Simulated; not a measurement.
## Worked example: self-consistent single point of Rb₂MnF₄ (I4mm, 7 atoms in the cell) in the unnamed code

Method: PBEsol+U, default PAW files made with PBE (plane waves; the unnamed code).

The input file:

Unnamed-code input:
```yaml
# Rb2MnF4
crystal:
  lattice:
    - [-2.11983000, 2.11983000, 6.92037400]
    - [2.11983000, -2.11983000, 6.92037400]
    - [2.11983000, 2.11983000, -6.92037400]
  atoms:
    - { symbol: Rb, position: [0.35730300, 0.35730300, 0.00000000] }
    - { symbol: Rb, position: [0.64631000, 0.64631000, 0.00000000] }
    - { symbol: Mn, position: [0.00000000, 0.00000000, 0.00000000], spin: 4.0 }
    - { symbol: F, position: [0.15275000, 0.15275000, 0.00000000] }
    - { symbol: F, position: [0.84725000, 0.84725000, 0.00000000] }
    - { symbol: F, position: [0.50000000, 0.00000000, 0.50000000] }
    - { symbol: F, position: [0.00000000, 0.50000000, 0.50000000] }
basis:
  ecutwfc: 30.9 Ry
kpoints:
  mp_grid: { grid: [5, 5, 5] }
hamiltonian:
  xc: pbesol
  pseudopotentials: { kind: paw }
  hubbard: { sites: [{ species: Mn, l: d, u_eff: 3.9 }] }
magnetization:
  spin_polarized: true
scf:
  occupations: { method: fermi_dirac, width: 0.0037 Ry }
output:
  forces: true
  eigenvalues: true
  stress: true
```

Output (repeated stretches shortened):

```
WARN dft: RAYON_NUM_THREADS=1 ignored (pool sized by the plan → 1); use --threads N
basis.fft_grid_basis auto: the FFT boxes are laid along the combinations [[1, 0, 1], [0, 1, 1], [0, 0, 1]] of the cell's own vectors, 4.240, 4.240 and 7.542 Å …
Rb: projections on atomic orbitals take those of the free atom [Ar 3d10] 4s2 4p6 5s1, of charge +0.00 (hamiltonian.pseudopotentials.projection_atoms) …
Mn: projections on atomic orbitals take those of the free atom [Ne] 3s2 3p6 3d5 4s2, of charge +0.00 (hamiltonian.pseudopotentials.projection_atoms) …
F: projections on atomic orbitals take those of the free atom [He] 2s2 2p5, of charge +0.00 (hamiltonian.pseudopotentials.projection_atoms) …
Pseudopotentials: kind: paw
Pseudopotential: Rb, paw, valence charge 9
Pseudopotential: Mn, paw, valence charge 15
Pseudopotential: F, paw, valence charge 7
Crystal: 7 atoms, lattice volume = 124.392 Å³
Basis set: ecut = 420.4159175005146 eV, 2415 PW (Γ), FFT grids on a1+a3, a2+a3, a3, exchange–correlation on 60×60×108 points (8 copies of the dense FFT grid, shifted against one another)
Bands: 40, of which v1, the nominal top of the filled ones, is band 31 counted from 1 (30 counted from 0)
Symmetry: 8 space group operations
Space group: I4mm (ITA 107), of the structure as read, at distance tolerance 5.0e-5 Å
Magnetic group: BNS 107.227 (UNI 887), of the structure as read, at distance tolerance 5.0e-5 Å
k-points: 18 of 125 (time reversal used)
PAW frozen core: Rb, regenerated for the run's functional, and the local potential with it
PAW frozen core: Mn, regenerated for the run's functional, and the local potential with it
PAW frozen core: F, regenerated for the run's functional, and the local potential with it
Initial density: superposition of atomic densities (chi_scale 0.1, normalization cell, long waves kept (reshape's long-wave potential 0.14 eV rms))
Starting moments: Σ|m| = 4 μB on 1 of 7 sites
Initial wavefunctions: pseudopotential atomic-orbital guess
Eigensolver: davidson
Functional: x = pbesol(κ = 0.804, μ = 0.12345679012345678), c = pbesol(β = 0.046)
SCF iter   1: F=—  HF=-13530.058737 eV  |F-HF|=—  |Δ(HF+E_count)|=         —  Δρ=3.23e-1 (↑1.62e-1 ↓3.23e-1)  dr2=2.75e2  dr2_m=1.17e1  M=1.292 μB ∫|m|=1.297 μB  β_m=0.30  ethr=3.10e-3  ⟨swp⟩=8.3  Hψ=6533  notcnv=0  defer=3
all-band conjugate gradients solve this SCF's bands
preconditioner: auto → Kerker (q_TF=auto, 2.423 Å⁻¹)
spin=Collinear: Kerker preconditioning applied to the charge; magnetization (m = ρ↑ − ρ↓) channel mixes plain (no charge-response kernel on spin).
SCF iter   2: F=—  HF=-13511.559074 eV  |F-HF|=—  |Δ(HF+E_count)|=    1.85e1  Δρ=9.03e-2 (↑4.35e-2 ↓9.03e-2)  dr2=1.05e1  dr2_m=2.17e0  M=4.865 μB ∫|m|=4.865 μB  β_m=1.00  ethr=3.10e-3  ⟨swp⟩=6.0  Hψ=5118  notcnv=0  defer=85
SCF iter   3: F=—  HF=-13510.046775 eV  |F-HF|=—  |Δ(HF+E_count)|=    1.51e0  Δρ=3.62e-2 (↑2.13e-2 ↓3.62e-2)  dr2=3.07e0  dr2_m=1.80e-1  M=5.000 μB ∫|m|=5.003 μB  β_m=1.00  ethr=3.10e-3  ⟨swp⟩=3.5  Hψ=3285  notcnv=0  defer=99
   [... lines left out ...]
iter 15 met the thresholds in force, and the SCF goes on: an eigenvalue changes by 0.84 meV, over its tolerance of 0.50 meV (output.eigenvalues, Limitations)
SCF iter  15: F=-13510.744021 eV  HF=-13510.744021 eV  |F-HF|=7.12e-9  |Δ(HF+E_count)|=   2.56e-7  Δρ=5.11e-6 (↑5.11e-6 ↓2.93e-6)  dr2=4.54e-8  dr2_m=4.59e-9  M=5.000 μB ∫|m|=5.005 μB  β_m=0.92  ethr=1.64e-10  ⟨swp⟩=12.9  Hψ=7640  notcnv=0
iter 16 met the thresholds in force, and the SCF goes on: an eigenvalue changes by 0.09 meV, over its tolerance of 0.07 meV (output.eigenvalues, Limitations)
SCF iter  16: F=-13510.744021 eV  HF=-13510.744021 eV  |F-HF|=1.13e-8  |Δ(HF+E_count)|=   1.57e-9  Δρ=2.23e-6 (↑2.23e-6 ↓2.17e-6)  dr2=1.77e-8  dr2_m=7.62e-11  M=5.000 μB ∫|m|=5.005 μB  β_m=1.00  ethr=7.44e-11  ⟨swp⟩=2.1  Hψ=4902  notcnv=0
Mixer restart at iter 16: flushing history
SCF iter  17: F=-13510.744021 eV  HF=-13510.744021 eV  |F-HF|=4.49e-8  |Δ(HF+E_count)|=   3.50e-8  Δρ=3.99e-6 (↑3.99e-6 ↓3.84e-6)  dr2=4.84e-8  dr2_m=2.60e-10  M=5.000 μB ∫|m|=5.005 μB  ethr=2.91e-11  ⟨swp⟩=2.2  Hψ=4517  notcnv=0
SCF 1 converged in 17 iterations: F = -13510.744021 eV  dr2 = 4.84e-8
SCF converged after 17 iterations
an eigenvalue changed by more than its tolerance at an iteration that met the thresholds in force, so the SCF went on 2 times, its first undamped step at …
Magnetization: 5.0000 μB (33.0000 up, 28.0000 down)
Absolute magnetization: 5.0055 μB (∫|ρ↑−ρ↓|, with the PAW one-centre terms)
Spin contamination: 0.0045 ħ² per cell (⟨S²⟩ above its minimum at these occupations)
Per-site moments (μB) at R_I (Å): [(0.0010358665271876753, 1.1678561918281498), (0.0009811533569552187, 1.1472284600369995), (4.217876537323481, 0.8720968810124998), (0.02796384889802253, 0.8720968810124998), (0.028007972827458, 0.8720968810125), [...]
Free energy (F): -13510.744021 eV
Harris-Foulkes:  -13510.744021 eV  (|F-HF|=4.49e-8)
Internal energy: -13510.744021 eV  (E = F + TS)
E sigma→0 (E₀):  -13510.744021 eV
Fermi energy:    6.729213 eV
--- Per-component energies (eV) ---
  E_band       = -610.829844
  E_kinetic    = 1509.549566
  E_local      = -7023.212208  (includes V_loc(G=0)·N_el)
  E_nonlocal   = 902.387875
  E_hartree    = 2740.139091
  E_xc         = -684.114944
  E_vxc        = -820.818168  (∫ρ·V_xc dr)
  E_hubbard    = 0.433878  (on-site DFT+U / exact-exchange correction)
  E_vhub       = -9.293936  (the Hubbard potential's part of the band-sum identity)
  E_paw        = -7191.950642  (= ΣΔE_a)
  E_vpaw       = -649.729805  (= ΣTr[D̂ρ^β])
  E_aug_tail   = 0.008057  (compensation charges beyond the density's cutoff)
  E_ewald      = -3764.571457
  E_core_change = 0.586762  (= ΣΔE_core)
  E_smearing   = -0.000000  (= −TS)
  E_closure    = 0.000000  (closes the sum)
  Σ components = -13510.744021   (vs F -13510.744021, Δ=0.00e0)
--- Forces (eV/Å), atoms counted from 1 ---
  atom   1  Rb    -0.00000000     0.00000000    -0.13818484
  atom   2  Rb     0.00000000     0.00000000     0.04108707
  atom   3  Mn    -0.00000000     0.00000000     0.04039932
  atom   4  F      0.00000000    -0.00000000     0.04316261
  atom   5  F     -0.00000000     0.00000000    -0.00591835
   [... lines left out ...]
        0.114002       0.000000      -0.000000
        0.000000       0.114002      -0.000000
       -0.000000      -0.000000      -0.229247
  P = ⅓ Tr σ = -0.0004 GPa (-0.004 kbar)
  The stress holds the Pulay correction. Without it, at fixed plane waves, as pw.x and ABINIT print it: P = -0.4152 GPa
--- Band table (eV; the first three rows and the last of 36) ---
  k-point 0 ↑: bands = ["-74.6739", "-43.5877", "-43.5877", "-43.5296", "-20.2523", "-20.1593", "-17.4610", "-17.2379", "-16.3713", "-16.3145", "-4.5521", "-4.3129", "-4.3129", "-4.2637", "-4.2637", "-4.1832", "0.0881", "0.0881", "0.3113", "0.7164", [...]
  k-point 1 ↑: bands = ["-74.6739", "-43.5884", "-43.5884", "-43.5296", "-20.2180", "-20.1526", "-17.3884", "-17.2393", "-16.3868", "-16.3237", "-4.5984", "-4.4500", "-4.3261", "-4.3014", "-4.2506", "-4.1456", "-0.5003", "-0.4299", "0.2387", [...]
  k-point 2 ↑: bands = ["-74.6739", "-43.5895", "-43.5895", "-43.5295", "-20.1692", "-20.1450", "-17.2610", "-17.2383", "-16.3997", "-16.3211", "-4.6640", "-4.6451", "-4.4720", "-4.4654", "-4.3680", "-4.2005", "-1.3228", "-1.0822", "-0.1345", [...]
  k-point 17 ↓: bands = ["-69.6214", "-38.6271", "-38.6257", "-38.5666", "-20.1957", "-20.1902", "-17.2964", "-17.0486", "-16.2848", "-16.2438", "-4.4399", "-4.3860", "-4.3399", "-4.3059", "-4.2625", "-4.1644", "0.1852", "0.3863", "1.0454", [...]
Occupation matrices written to occupation_matrices
```

The run converged in 17 iterations.

The starting cell comes from a database of computed structures (which also holds hypothetical and non-ambient phases and stackings), without a prior relaxation at this level. Its lattice was rescaled by up to half a per cent. One atom was moved a little off its site on purpose. With one magnetic atom in the cell only a parallel order is possible. With U or open f shells several self-consistent states can exist. The unnamed code's pressure includes its estimate of the finite-basis (Pulay) stress.

These are the values that this program gave, and no reference: magnets with a U can end in a higher state.

Cost on one core of a shared machine: roughly 40 s.
